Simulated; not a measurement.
# NH2 on the 1x1 (111) surface of fcc Ag, one in a 2x2 cell, started at the site 'bridge Ag-Ag (span 2.9 Å)'

All values below come from PBE (plane waves to 420 eV, PAW).

Slab: 19 atoms, 7.1 Å thick at the start under the adsorbate (thin: gaps and levels are the slab's own); k 6x6x1, smearing 0.1 eV, dipole-corrected; 8 atoms held, the rest relaxed; spin-polarised, no spin-orbit, no U, no dispersion correction. The starting moment vanished. At the end it is bonded to 2 Ag. In PBE it is, or lies within 0.03 eV of, the lowest of the starts that converged.

The adsorption energy against NH3(g) − ½ H2(g) is 0.95 eV and the work function of the top face comes out as 3.86 eV. The change of the work function is -0.58 eV and the change of the step from the bottom to the top vacuum level, against the clean slab is -0.60 eV. The energy released by relaxation comes out as 0.28 eV and the height of the binding atom over the mean of the host atoms within 0.3 Å of the top one is 176.7 pm. The magnetic moment of the cell is 0.00 μB and the nearest host atoms of the binding atom comes out as Ag at 2.23 Å, Ag at 2.23 Å, Ag at 3.16 Å. The largest move of a host atom is 0.14 Å and the cost comes out as around 40 core-minutes (rough).

A negative adsorption energy means that the adsorbate is more stable on the surface than in its reference.
